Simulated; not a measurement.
Start of a relaxation of (AlSb)7/(AgI)7 zinc blende (110) superlattice on AlSb (AgI held in this type, which need not be the stable form) (the substrate's cell is 0.1 % off cubic on its mesh, so the two in-plane strains differ):

```
CELL_PARAMETERS angstrom
      4.40354     0.00000     0.00000
      0.00000     6.21988     0.00000
      0.00000     0.00000    32.54911
ATOMIC_POSITIONS crystal
  Al 0.00000 0.00000 0.00000
  Sb 0.50000 0.25000 0.00000
  Al 0.50000 0.50000 0.06764
  Sb 0.00000 0.75000 0.06764
  Al 0.00000 0.00000 0.13529
  Sb 0.50000 0.25000 0.13529
  Al 0.50000 0.50000 0.20293
  Sb 0.00000 0.75000 0.20293
  Al 0.00000 0.00000 0.27058
  Sb 0.50000 0.25000 0.27058
  Al 0.50000 0.50000 0.33822
  Sb 0.00000 0.75000 0.33822
  Al 0.00000 0.00000 0.40587
  Sb 0.50000 0.25000 0.40587
  Ag 0.50000 0.50000 0.47730
  I  0.00000 0.75000 0.47730
  Ag 0.00000 0.00000 0.55251
  I  0.50000 0.25000 0.55251
  Ag 0.50000 0.50000 0.62772
  I  0.00000 0.75000 0.62772
  Ag 0.00000 0.00000 0.70293
  I  0.50000 0.25000 0.70293
  Ag 0.50000 0.50000 0.77815
  I  0.00000 0.75000 0.77815
  Ag 0.00000 0.00000 0.85336
  I  0.50000 0.25000 0.85336
  Ag 0.50000 0.50000 0.92857
  I  0.00000 0.75000 0.92857
```

Method: PBE (plane waves to 420 eV, PAW). Spin–orbit coupling is left out. Its k-point mesh 6×4×1, Fermi–Dirac width 0.01 eV.

Held fixed: cell quantities a, b, angles; free forces relaxed under 0.02 eV/Å.

Question: What does it relax into, and how much energy is released?

Answer: The energy falls by 0.900 eV, and the end has space group Pmm2, which the start had and the run cannot lower.

```
CELL_PARAMETERS angstrom
      4.40354     0.00000     0.00000
      0.00000     6.21988     0.00000
      0.00000     0.00000    32.94337
ATOMIC_POSITIONS crystal
  Al 0.00000 0.98797 0.00665
  Sb 0.50000 0.22479 0.00181
  Al 0.50000 0.46015 0.06946
  Sb 0.00000 0.70961 0.06903
  Al 0.00000 0.96307 0.13591
  Sb 0.50000 0.21276 0.13638
  Al 0.50000 0.46275 0.20293
  Sb 0.00000 0.71276 0.20293
  Al 0.00000 0.96307 0.26996
  Sb 0.50000 0.21276 0.26949
  Al 0.50000 0.46015 0.33640
  Sb 0.00000 0.70961 0.33684
  Al 0.00000 0.98797 0.39922
  Sb 0.50000 0.22479 0.40406
  Ag 0.50000 0.47724 0.46950
  I  0.00000 0.78696 0.47469
  Ag 0.00000 0.02778 0.54927
  I  0.50000 0.31341 0.55137
  Ag 0.50000 0.52338 0.62775
  I  0.00000 0.81283 0.62599
  Ag 0.00000 0.01695 0.70293
  I  0.50000 0.30765 0.70293
  Ag 0.50000 0.52338 0.77812
  I  0.00000 0.81283 0.77987
  Ag 0.00000 0.02778 0.85660
  I  0.50000 0.31341 0.85450
  Ag 0.50000 0.47724 0.93636
  I  0.00000 0.78696 0.93117
```
